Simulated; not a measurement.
**Effective masses and thermopower of SiC (F-43m)**

```
CSi
1.0
    0.00000     2.17840     2.17840
    2.17840     0.00000     2.17840
    2.17840     2.17840     0.00000
Si C
1 1
Direct
  0.25000   0.25000   0.25000
  0.00000   0.00000   0.00000
```

The numbers are results of PBEsol with spin-orbit coupling, rigid bands (plane waves, PAW), not measurements. How the cell was made: cell and atoms relaxed with PBEsol.

- band gap: 1.24 eV
- electron conductivity mass (300 K, dilute): 0.30 mₑ
- hole conductivity mass (300 K, dilute): 0.70 mₑ
- effective density of states N_c (300 K): 1.4e19 cm⁻³
- effective density of states N_v (300 K): 1.4e20 cm⁻³
- density-of-states mass, electrons: 0.69 mₑ
- density-of-states mass, holes: 3.1 mₑ
- Seebeck coefficient, n-type 1e19 cm⁻³, 300 K: -249 μV/K
- best n-type power factor at 300 K for τ = 10 fs (best axis; densities from 1e16 to 1e21 cm⁻³ tried, whether or not they can be reached): 7.6 μW/(cm·K²) at 3e19 cm⁻³
- Seebeck coefficient, p-type 1e19 cm⁻³, 300 K: 444 μV/K
- best p-type power factor at 300 K for τ = 10 fs (best axis; densities from 1e16 to 1e21 cm⁻³ tried, whether or not they can be reached): 31 μW/(cm·K²) at 3e20 cm⁻³

Rigid bands; masses and Seebeck coefficients take one relaxation time τ for all states and one kind of carrier; polarons and phonon drag are left out.
